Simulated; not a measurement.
## A computed series for CdSiP2: pressure series

Consider CdSiP2 in the chalcopyrite structure (space group I-42d, No. 122; a = 5.6441 Å, c = 10.5000 Å).

Cell and atoms are relaxed at each pressure.

Method: DFT with PBEsol, PAW potentials and a 420 eV plane-wave cutoff, scalar-relativistic without spin-orbit coupling.

| case | c/a ratio | band gap | shortest interatomic distance |
|---|---|---|---|
| base | 1.860 | 1.24 eV | 2.255 Å |
| pressure −2 GPa | 1.863 | 1.30 eV | 2.272 Å |
| pressure −1 GPa | 1.862 | 1.27 eV | 2.263 Å |
| pressure 1.8 GPa | 1.858 | 1.19 eV | 2.240 Å |
| pressure 4.2 GPa | 1.854 | 1.12 eV | 2.223 Å |
| pressure 9 GPa | 1.844 | 0.99 eV | 2.194 Å |
| pressure 18 GPa | 1.813 | 0.72 eV | 2.150 Å |
| pressure 30 GPa | 0.785 | zero | 2.297 Å |
| pressure 45 GPa | 0.776 | zero | 2.260 Å |
| pressure 60 GPa | 0.772 | zero | 2.227 Å |

The mesh was chosen for an insulator and is coarse for the gapless case. From pressure 30 GPa on, the axis ratios lie over 15 % from the base's, so the cell there is far from its starting form. Load acts through the strain it causes; cell and atoms are relaxed under it. Whether these cells are dynamically stable was not tested. No other phases were tried under pressure. All final runs are without spin polarisation.
